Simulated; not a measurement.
Consider KI in the rock salt structure (space group Fm-3m, No. 225; a = 7.182 Å). Axes: x, y, z lie along the cube axes.

Calculations: PBE (plane waves to 420 eV, PAW, no SOC).

Strains are applied to the cell and any free atomic positions relax; under biaxial strain the out-of-plane vector relaxes too.

One change was made to it. Results:

The gap character stays direct at Γ; the energy stays essentially unchanged.

### Question
What was done to the base?
A. biaxial strain −1.50 %, plane normal [001], relaxed out of plane
B. biaxial strain −3.00 %, plane normal [001], relaxed out of plane
C. biaxial strain −2.00 %, plane normal [001], relaxed out of plane
D. biaxial strain +1.50 %, plane normal [001], relaxed out of plane
E. biaxial strain −0.50 %, plane normal [001], relaxed out of plane

### Answer
E, biaxial strain −0.50 %, plane normal [001], relaxed out of plane. For comparison, the energy relative to the base in the other runs: biaxial strain −1.50 %, plane normal [001], relaxed out of plane gives +1.9 meV/atom; biaxial strain −2.00 %, plane normal [001], relaxed out of plane gives +3.4 meV/atom; biaxial strain +1.50 %, plane normal [001], relaxed out of plane gives +1.6 meV/atom; biaxial strain −3.00 %, plane normal [001], relaxed out of plane gives +8.0 meV/atom.

With I present, leaving out spin-orbit coupling can change the band edges. No phonon test of stability was made. k-point labels follow each cell's own Brillouin zone.

The program is an electronic-structure code.
